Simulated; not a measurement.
The parent structure is a 24-atom supercell of GaN in the wurtzite structure (space group P6_3mc, No. 186; a = 3.1827 Å, c = 5.1857 Å) at its relaxed geometry.

Computed with Kohn–Sham DFT with the PBEsol functional, run with PAW and 420 eV plane waves, scalar-relativistic without spin-orbit coupling, earlier PAW set.

One neutral defect a cell, atoms relaxed at fixed cell.

One change was made to it. Results:

The total moment of the cell is 1.8 μB; the gap of the supercell changes from 1.88 eV to zero; the largest displacement of a host atom from its site in the perfect cell amounts to 0.04 Å; the pressure is nearly the same (0.0 GPa against -0.1 GPa).

Task: Which of these changes matches the shifts?
A) N interstitial (started 1.87 Å from the nearest host atom), symmetric start
B) Ga vacancy, symmetric start
C) H interstitial (started 1.77 Å from the nearest host atom), symmetric start
D) Cu on a Ga site
E) P on a N site, symmetric start

Result: D, Cu on a Ga site. For comparison, the total moment of the cell in the other runs: N interstitial (started 1.87 Å from the nearest host atom), symmetric start gives 3.0 μB; H interstitial (started 1.77 Å from the nearest host atom), symmetric start gives 1.0 μB; Ga vacancy, symmetric start gives 3.0 μB; P on a N site, symmetric start gives 0.0 μB.

Other magnetic orders, which the real material may have, were not ruled out. In so small a cell the defect repeats every few ångströms: this is an ordered compound, not a dilute defect. A case with no gap was solved on a k-mesh chosen for an insulator, which is coarse for it. Defects with a symmetric start began with the host atoms on their perfect sites and may sit on a saddle; the others started slightly shaken. Starting moments died away, wholly or in part, for P on a N site; another magnetic solution may exist.
